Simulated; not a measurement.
Structure of molten Hf18O34 (periodic cell): The frame is taken from the liquid, at a set temperature of 3300 K (mean kinetic temperature of the stretch 3067 K), run with the CHGNet potential and a short-range wall. O atoms were pushed apart under 1.9 Å during the dynamics, to hinder bonds among them. The volume is set by the preparation, not predicted. It is a model cell: composition and starting density were chosen by hand, and all elements were melted together. Formal charges leave 4 electrons over. Levels lie close to the Fermi energy in this frame, and no moments were tried. The stretch lasted under a few ps.

```
Hf9O17
1.0
    8.76192     0.00000     0.00000
    0.00000     8.76192     0.00000
    0.00000     0.00000     8.76192
Hf O
18 34
Cartesian
  6.17142   6.20271   7.19090
  3.83654   4.97054   4.65784
  7.92776   2.97348   6.84024
  2.04874   4.20314   7.64406
  6.98020   0.46771   8.53795
  7.24274   1.83477   2.85993
  2.91344   6.63174   1.68825
  0.67939   6.57738   3.77287
  7.63323   5.25900   0.93407
  4.77614   3.80466   0.83434
  2.25280   0.65573   4.60740
  4.31391   1.23089   2.54167
  3.23312   7.46643   7.20646
  0.13677   7.58564   6.94603
  6.17659   7.42713   3.52218
  1.24865   3.56919   3.40275
  1.88340   1.08684   1.03147
  5.09401   1.79609   6.28436
  5.11989   8.09921   7.90688
  6.91655   4.60951   7.81364
  2.02980   2.50778   8.53901
  1.75972   7.93703   2.83013
  6.47730   0.77001   6.70766
  3.80107   0.32831   6.04637
  0.86220   3.92924   5.92607
  3.34323   8.49158   1.05782
  0.63672   1.80195   4.26521
  1.75397   7.12395   8.63001
  6.66294   3.03825   5.32372
  8.42990   3.82130   2.45086
  3.26681   4.91538   0.79456
  5.47981   2.72554   2.96334
  1.80085   7.52526   5.55995
  4.47981   3.02152   7.74052
  7.51813   6.29430   2.56220
  5.55754   6.00695   5.06006
  4.37745   6.03230   3.07062
  7.58136   7.43094   8.59887
  6.26846   8.63928   1.91494
  4.05478   0.05787   3.73770
  4.05012   5.58572   7.08219
  2.70172   2.47687   2.48502
  7.02895   2.63901   0.14214
  1.96672   5.22724   4.40547
  1.28789   5.76410   2.23787
  7.17176   0.47489   4.18568
  8.57461   1.21624   1.47811
  0.28810   0.69677   7.12680
  5.60388   5.47702   0.78626
  3.41184   2.83395   4.72422
  0.45648   5.16576   8.36003
  8.03540   6.83646   5.37955
```

These are PBE, scalar-relativistic without spin-orbit coupling (plane waves to 420 eV, PAW) values and carry that method's errors. Sampling: one k-point at (1/4, 1/4, 1/4); Fermi-Dirac width 0.1 eV; no spin polarisation. One k-point is coarse where levels lie close to the Fermi energy, as here: forces can move by some tenths of an eV/Å on a denser mesh.

**Question.** What static pressure (without the ions' kinetic part) does the frame have on this sampling and cutoff?

**Answer.** 9.02 GPa

**Question.** List the forces that the calculation returns.

**Answer.** 
```
atom     Fx     Fy     Fz
----  -----  -----  -----
Hf1   -3.57   2.37  -1.92
Hf2    3.38  -1.90   1.14
Hf3    0.23   0.36  -0.53
Hf4    0.08   1.33   0.22
Hf5   -1.81   2.70   4.47
Hf6    3.43  -0.15   0.03
Hf7    1.38   1.26  -0.47
Hf8   -2.95   3.22   2.72
Hf9    2.81  -1.93  -0.17
Hf10   1.12  -3.79  -0.57
Hf11  -0.20  -0.34  -0.12
Hf12   1.75   2.84  -8.07
Hf13   1.70   1.12   1.17
Hf14   2.29  -1.37   1.51
Hf15   0.39   0.30   1.33
Hf16   1.81  -1.38   2.54
Hf17  -3.49  -1.10   0.75
Hf18  -4.60   5.15  -2.53
O19   -0.11  -2.78   0.20
O20    1.15  -0.52  -2.63
O21   -0.57   0.60  -1.11
O22   -0.91   2.69   2.39
O23    4.47  -1.13   0.02
O24   -2.03   0.27   0.58
O25   -1.01  -1.56   2.38
O26    1.75   2.04  -0.25
O27    0.26   0.43  -0.75
O28    0.63   1.44  -2.68
O29    0.05  -0.24   1.70
O30   -2.93  -0.36  -1.03
O31   -2.69  -1.22  -1.77
O32    0.02   2.61  -1.67
O33    0.29   0.63   0.38
O34   -0.22  -0.08  -0.25
O35    0.13   2.01   2.79
O36    1.14   1.06   2.21
O37   -0.79   0.89  -1.30
O38    1.16  -4.78  -0.68
O39   -1.66   1.92  -0.90
O40   -0.22  -6.63   6.26
O41   -1.19   0.28  -1.17
O42   -1.15   0.04  -1.94
O43   -0.12  -1.18  -0.56
O44    0.15   0.39   0.58
O45   -0.99  -4.10  -3.32
O46   -1.44  -2.52   0.44
O47    1.92  -1.45  -0.81
O48   -0.82   2.08   0.74
O49    2.19   2.40  -0.17
O50    0.59   0.38   1.67
O51    0.69  -1.77  -0.39
O52   -1.50  -0.54  -0.47
```
(forces in eV/Å)
